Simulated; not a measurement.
## Rock-salt CsCl (model structure): properties by level of theory

```json
[
 {"level (code)": "LDA", "lattice parameter a (Å)": "6.738", "formation enthalpy (eV/atom)": "-2.146"},
 {"level (code)": "PBE", "lattice parameter a (Å)": "7.075", "formation enthalpy (eV/atom)": "-2.010"},
 {"level (code)": "PBEsol", "lattice parameter a (Å)": "6.900", "formation enthalpy (eV/atom)": "-2.020"},
 {"level (code)": "r²SCAN", "lattice parameter a (Å)": "7.007", "formation enthalpy (eV/atom)": "-2.244"}
]
```

The program's density-functional and Hartree–Fock values are scalar-relativistic unless marked +SOC, with PAW data made under PBE.

A model structure was made by putting elements into a prototype or built by hand; it is no filed structure, need not be a known phase, and can be a saddle point held by its symmetry.

The program is a first-principles code.
